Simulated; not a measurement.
Relaxed 32-atom cells of (Al,In)As in the zinc blende type, of low symmetry and near-random order, with the end members in the same type and cell. Left out are ordered and sheared cells and those that changed their type; one cell stands for each fraction.

These are PBE (plane waves to 420 eV, PAW) values and carry that method's errors. Scalar-relativistic, without spin–orbit coupling; PBE gaps are too small against experiment.

```json
[
 {"cell": "AlAs", "fraction of In": "0", "volume (Å³/atom)": "23.52"},
 {"cell": "Al3InAs4", "fraction of In": "0.2500", "volume (Å³/atom)": "withheld"},
 {"cell": "AlInAs2", "fraction of In": "0.5000", "volume (Å³/atom)": "26.30"},
 {"cell": "AlIn3As4", "fraction of In": "0.7500", "volume (Å³/atom)": "27.90"},
 {"cell": "InAs", "fraction of In": "1", "volume (Å³/atom)": "29.65"}
]
```

### Question
Fit y = y0 + (y1 − y0) x − b x (1 − x), with y0 and y1 the end rows to the rows shown by least squares, with x the second column and y the third, and predict the withheld row.

### Answer
The fit gives b = 1.15, with a root-mean-square miss of 0.002 on the rows shown. At x = 0.2500 it predicts 24.84; the run gives 24.83, a miss of +0.01.
